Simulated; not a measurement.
The parent structure is BN in the h-BN type structure (space group P6_3/mmc, No. 194; a = 2.506 Å, c = 6.616 Å; layered, stacked along the Cartesian z axis).

Computed with an electronic-structure code, PBE-D3(BJ), PAW, cutoff 420 eV, scalar-relativistic without spin-orbit coupling, earlier PAW set.

Base values:

| Item | Value |
|---|---|
| Gap character | indirect, k = (0.267, 1/3, 0) in the run's primitive reciprocal basis → M |
| Density | 2.29 g/cm³ |
| Band gap | 4.24 eV |
| Width of the top valence band | 3.22 eV |

Modification: the layers are restacked (two layers a cell, second turned by 180° and shifted by a/√3 one way, start P6_3/mmc; a/√3 is a third of the long diagonal of a hexagonal layer's cell, and shifts in brackets are in units of the in-plane vectors) and relaxed.

Starting cell:

```yaml
crystal:
  lattice:
    - [-1.25290, -2.17009, 0.00000]
    - [-1.25290, 2.17009, 0.00000]
    - [0.00000, 0.00000, -6.61621]
  atoms:
    - { symbol: B, position: [0.33333, 0.66667, 0.00000] }
    - { symbol: N, position: [0.66667, 0.33333, 0.00000] }
    - { symbol: B, position: [0.00000, 0.00000, 0.50000] }
    - { symbol: N, position: [0.66667, 0.33333, 0.50000] }
```

### Question
What happens to the gap character?

### Answer
The gap character (in this cell's own zone, which can be folded) becomes indirect, K → M (base: indirect, k = (0.267, 1/3, 0) in the run's primitive reciprocal basis → M).

### Question
What does the calculation give for the density after the change?

### Answer
The density falls by 0.15 g/cm³, from 2.29 g/cm³ to 2.14 g/cm³.

### Question
Predict the new band gap.

### Answer
The band gap decreases by 0.61 eV to 3.63 eV.

### Question
What happens to the width of the top valence band?

### Answer
The width of the top valence band grows by 0.34 eV (3.22 eV → 3.56 eV).

### Question
What happens to the energy relative to the base?

### Answer
The energy increases by 10 meV/atom.

Stability against distortions was not tested.
